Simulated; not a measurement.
Base system: SnS2 in the CdI2 type structure (space group P-3m1, No. 164; a = 3.6694 Å, c = 5.8062 Å; layered, stacked along the Cartesian z axis). Axes: x lies along a and z along c of the hexagonal cell.

(Cell as relaxed with PBE-D3(BJ).)

Levels (PAW): PBE-D3(BJ) (420 eV, scalar-relativistic without spin-orbit coupling); r2SCAN+rVV10 (500 eV, no spin-orbit coupling).

Each level relaxes its own structure.

```
base                 PBE-D3(BJ)  r2SCAN+rVV10
-------------------  ----------  ------------
volume per atom        22.57 Å³      23.07 Å³
lattice parameter a     3.669 Å       3.661 Å
band gap                1.27 eV       1.76 eV
```

Modification: compressive biaxial strain of 3.59 % in the plane normal to [001], as in epitaxy on a mismatched substrate; the out-of-plane cell vector and the atoms relax.

```json
[
 {"quantity": "mean in-plane stress (compression positive)", "PBE-D3(BJ)": "+6.2 GPa", "r2SCAN+rVV10": "+6.8 GPa"},
 {"quantity": "shortest interatomic distance", "PBE-D3(BJ)": "2.549 Å", "r2SCAN+rVV10": "2.536 Å"}
]
```

PBE-D3(BJ)'s in-plane stress lies 0.6 GPa below r2SCAN+rVV10's; PBE-D3(BJ)'s shortest interatomic distance lies 0.0124 Å above r2SCAN+rVV10's (0.5 %). Neither level is exact; r2SCAN+rVV10 is the comparison here, not a measurement.

Whether these cells are dynamically stable was not tested.
